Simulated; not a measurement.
The parent structure is Ga₂O₃ (space group C2/m, No. 12; a = 12.4560 Å, b = 3.0833 Å, c = 5.8773 Å, α = 90.00°, β = 103.70°, γ = 90.00°).

Structures relaxed with DFT with PBE, PAW potentials and a 420 eV plane-wave cutoff, no spin-orbit coupling, earlier PAW set.

Base:

Simulated powder pattern, Cu Kα1, λ = 1.54056 Å (kinematic, ideal powder, no thermal factors, no anomalous dispersion; the 10 strongest lines at most, above 2 %, up to 2θ = 90°):

| 2θ (°) | I/Imax (%) | hkl |
|---|---|---|
| 29.50 | 44 | (400) |
| 29.95 | 54 | (4 0 -1) |
| 31.30 | 91 | (002) |
| 34.66 | 100 | (111) |
| 36.73 | 35 | (401) |
| 37.79 | 57 | (3 1 -1) |
| 56.78 | 29 | (3 1 -3) |
| 58.99 | 26 | (113) |
| 63.49 | 35 | (7 1 -2) |
| 63.53 | 33 | (512) |

Now apply this change: cell and atoms relaxed at a pressure of 15 GPa.

### Question
Predict the new powder pattern.

### Answer

Simulated powder pattern, Cu Kα1, λ = 1.54056 Å (kinematic, ideal powder, no thermal factors, no anomalous dispersion; the 10 strongest lines at most, above 2 %, up to 2θ = 90°):

| 2θ (°) | I/Imax (%) | hkl |
|---|---|---|
| 30.78 | 44 | (400) |
| 31.10 | 49 | (4 0 -1) |
| 31.94 | 55 | (002) |
| 31.97 | 36 | (2 0 -2) |
| 35.51 | 100 | (111) |
| 38.16 | 34 | (401) |
| 38.87 | 63 | (3 1 -1) |
| 58.12 | 29 | (3 1 -3) |
| 65.77 | 29 | (512) |
| 65.86 | 33 | (7 1 -2) |

The indices refer to the base's conventional cell; one index is shown for lines that coincide.

Load acts through the strain it causes; cell and atoms are relaxed under it. Stability against distortions was not tested. Competing high-pressure phases were not computed.
